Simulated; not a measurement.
**beta Ga2O3: the defect S on the O site**

All values below come from PBE, PAW (plane waves to 420 eV). A supercell of 120 sites (1×3×2 repeats of a cell of 20 atoms) was used; the energies come from a 2×2×2 shifted sampling of its zone. Site at the start: the O(2) site. Charged cells carry a point-charge image correction with potential alignment at far atoms. Dielectric constants: PBE linear response of the host. Host gap at this level: 2.01 eV. A cell of this size leaves errors of a few tenths of an eV. Levels are measured in PBE's own, too narrow, gap. Spin–orbit coupling is left out. Each state is the lowest found from its start.

Formation energies E_f are given with the Fermi level at the valence-band maximum. Chemical conditions: Ga-rich (Δμ(O) = -3.04 eV, Δμ(S) = -1.33 eV, bounded by GaS (P6_3/mmc); only phases computed here count, gases as isolated molecules at 0 K). Reference phases: O: O2 molecule in a box, S: S8 molecule in a box.

Charges with a result: +1, 0, −1. Others weren't obtained, and one of them could lie lower, also by skipping a charge.

```json
[
 {"charge": "+1", "moment (μB)": "1.0", "point group": "Cs", "largest move off a lattice site (Å)": "0.43", "image correction with alignment (eV)": "0.23", "E_f, Ga-rich (eV)": "1.14"},
 {"charge": "0", "moment (μB)": "not spin-polarised", "point group": "Cs", "largest move off a lattice site (Å)": "0.45", "image correction with alignment (eV)": "0.00", "E_f, Ga-rich (eV)": "1.31"},
 {"charge": "−1*", "moment (μB)": "quenched", "point group": "Cs", "largest move off a lattice site (Å)": "0.45", "image correction with alignment (eV)": "–", "E_f, Ga-rich (eV)": "–"}
]
```

* At this level the carrier isn't localised at the defect: at charge −1 electrons occupy the conduction band. Such a state is shallow or no state of the defect, and this cell gives it no level.

Point groups are those of the whole cell at tolerances of 0.03 and 0.1 Å ("near" where only the looser one holds); none is given for unsettled states.

Starting moments that weren't kept: charge −1 began with 1 μB and ended with 0.0.

No other site or start that was run ended lower by more than 0.1 eV.

Transition levels above the valence-band maximum: ε(+1/0) = 0.18 eV. On the lower envelope of the bound states, inside the gap: (+1/0) at 0.18 eV.

Flagged in the runs: a host whose relaxation on this sampling wasn't shown to rest.
